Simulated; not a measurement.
ZrAl₃ (I4/mmm, No. 139), treated with RPBE (plane waves, PAW).

Total energies, extrapolated to zero smearing (they compare only within this program, potentials and cutoff):

```tsv
system	energy (eV/atom)
ZrAl₃ (I4/mmm, No. 139), relaxed	-1453.4782
hcp Zr	-4190.6677
fcc Al	-540.4415
```

Question: Work out the formation enthalpy per atom.

Answer: ΔH_f ≈ ΔE = -1453.4782 − [1 × (-4190.6677) + 3 × (-540.4415)]/4 = -0.480 eV/atom (0 K, no vibrations). The reference value is -0.502 ± 0.01 eV/atom (measured, 298 K, copied from a table, unchecked, not corrected to a static lattice; as tabulated in Wang et al. (2021), doi:10.1038/s41598-021-94550-5), a difference of +0.022 eV/atom.

The PAW data were made under PBE.
